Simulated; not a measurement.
All numbers come from Kohn–Sham DFT with the PBE functional, run with PAW and 420 eV plane waves, scalar-relativistic without spin-orbit coupling.

One of the cells below gave these results:

| Property | Result |
|---|---|
| Pressure | -27.3 GPa |
| Band gap | zero |

Cell A:

```yaml
crystal:
  lattice:
    - [1.48864, -2.66222, 0.00000]
    - [1.48864, 2.66222, 0.00000]
    - [0.00000, 0.00000, 3.26387]
  atoms:
    - { symbol: B, position: [0.34393, 0.65607, 0.59039] }
    - { symbol: B, position: [0.65607, 0.34393, 0.40961] }
    - { symbol: B, position: [0.84393, 0.15607, 0.90961] }
    - { symbol: B, position: [0.15607, 0.84393, 0.09039] }
```

Cell B:

```yaml
crystal:
  lattice:
    - [1.53477, -2.78149, 0.00000]
    - [1.53477, 2.78149, 0.00000]
    - [0.00000, 0.00000, 3.41009]
  atoms:
    - { symbol: B, position: [0.34530, 0.65470, 0.59180] }
    - { symbol: B, position: [0.65470, 0.34530, 0.40820] }
    - { symbol: B, position: [0.84530, 0.15470, 0.90820] }
    - { symbol: B, position: [0.15470, 0.84530, 0.09180] }
```

Cell C:

```yaml
crystal:
  lattice:
    - [1.48408, -2.70466, -0.06110]
    - [1.49526, 2.71083, 0.00013]
    - [-0.06773, 0.03753, 3.27138]
  atoms:
    - { symbol: B, position: [0.34469, 0.65493, 0.59000] }
    - { symbol: B, position: [0.65531, 0.34507, 0.41000] }
    - { symbol: B, position: [0.84423, 0.15593, 0.90968] }
    - { symbol: B, position: [0.15577, 0.84407, 0.09032] }
```

Which cell is it?

Cell B, B (space group Cmce, No. 64). The others: cell A has pressure -3.4 GPa and band gap zero; cell C has pressure -7.7 GPa and band gap zero.

For a metal this mesh is rough: anisotropic stresses are uncertain by several tenths of a GPa, and small strain energies follow. No symmetry-breaking start was tried, so stability is untested. All three cells are strained forms of the α-gallium-type structure, which is predicted for boron at high pressure. At ambient pressure real boron is instead a semiconductor built of icosahedra, so the zero gap belongs to this structure. Negative pressure means that the cell is stretched.
